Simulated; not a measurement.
Checking a run of the program on a (101) slab of LiCl (cut from a parent of space group no. 225; 16 atoms in the cell). The aim is a self-consistent single point with DFT, PBE, plane waves, PAW files.

Cell that was meant: a = 5.0542 Å, b = 7.1478 Å, c = 21.3927 Å, α = 90.00°, β = 90.00°, γ = 90.00°.

Part of the input:

Input:
```yaml
hamiltonian:
  xc: pbe
  pseudopotentials: { paw: { folder: ./paw }, kind: paw }
efield:
  axis: 1
  dipole_correction: true
scf:
  occupations: { method: methfessel_paxton, width: 0.1 }
output:
  forces: true
  eigenvalues: true
```

Log, with long lists cut:

```
WARN basis.ecutwfc = 420 eV, the default
WARN dft: RAYON_NUM_THREADS=1 ignored (pool sized by the plan → 1); use --threads N
   [... lines left out ...]
Bands: 56, of which v1, the nominal top of the filled ones, is band 40 counted from 1 (39 counted from 0)
Symmetry: 4 space group operations
k-points: 6 of 12 (time reversal used)
Initial density: superposition of atomic densities (neutral atoms: chi_scale 0, normalization atom)
Initial wavefunctions: pseudopotential atomic-orbital guess
Eigensolver: davidson
Functional: x = pbe(κ = 0.804, μ = 0.2195149727645171), c = pbe(β = 0.06672455060314922)
SCF iter   1: F=—  HF=-10302.919142 eV  |F-HF|=—  |Δ(HF+E_count)|=         —  Δρ=1.63e-2  dr2=6.25e0  ethr=3.10e-3  p=0.000 e·Å  D=2.31e-15 V/Å  ΔV_dip=-0.00 eV  dr2_dipole=1.42e-9  V_vac-E_F(+/−)=2.46/2.92 eV  ⟨swp⟩=19.7  Hψ=2692  notcnv=0
all-band conjugate gradients solve this SCF's bands
efield: sawtooth ramp at fractional position 0.7000 (placed from the atoms, in the widest stretch of the axis that holds none …
   [... lines left out ...]
WARN: efield: at this solve's end the planar-averaged density reaches 2.06e-1 e/Å³ inside the ramp window [0.5021, 0.9979] (bound 1e-5 e/Å³) …
SCF 1 converged in 8 iterations: F = -10300.869217 eV  dr2 = 3.72e-8
Stability not checked (fill_not_monotonic)
Free energy (F): -10300.869217 eV
Internal energy: -10300.869217 eV  (E = F + TS)
E sigma→0 (E₀):  -10300.869217 eV
Fermi energy:    -0.810986 eV
Dipole field:    D = 0.000000 V/Å  (p = 0.000001 e·Å, saw-weighted, corrected)
Work function:   Φ+ = withheld (plateau slope 5.7e0 eV/Å)   Φ− = withheld (plateau slope 5.7e0 eV/Å)
Levels:          The Fermi level and band energies are counted from a zero that moves with the ramp; work functions are not
   [... lines left out ...]
  atom  11  Cl    -0.00000073     0.00000000    -0.25831224
  atom  12  Cl    -0.00000099     0.00000000    -0.34134272
  atom  13  Cl    -0.00000099     0.00000000     0.34134145
  atom  14  Cl    -0.00000081     0.00000000     0.25831231
  atom  15  Cl    -0.00000099     0.00000000     0.34134145
  atom  16  Cl    -0.00000081     0.00000000     0.25831231
```

Problem. Can these results be used? Check the input.

Solution. The results can be used. The input holds a dipole correction along a periodic direction, which can do harm: the correction puts a jump of the potential into the vacuum, so its axis must be the surface normal. Here it did none. The run converged in 8 iterations, and against the sound input the free energy stays essentially unchanged (within 1 meV/atom), the largest force stays at 0.551 eV/Å and the gap on the mesh stays at 4.478 eV.

The sound input it was made from differs as follows (other fixes are possible):
```diff
-efield:
-  axis: 1
-  dipole_correction: true
+  stress: true
```

With that input, the run converged in 8 iterations: free energy E − TS (on the zero of these files) -10300.8692 eV; top of the valence band (on the code's own zero) -3.05 eV; gap on the k-point mesh 4.48 eV; pressure averaged over the cell with its vacuum -0.12 GPa; largest force (vector length) 0.551 eV/Å (DFT, PBE, plane waves, PAW files).

On the sound input: the starting cell comes from a database of computed structures (which also holds hypothetical and non-ambient phases and stackings), without a prior relaxation at this level. The slab is cut from that crystal, and its faces are unrelaxed. Its lattice was rescaled in the plane by a random factor within 2.5 % of one. Spin polarisation is off, though cut faces can carry moments; a gap of a slab can lie between surface states.
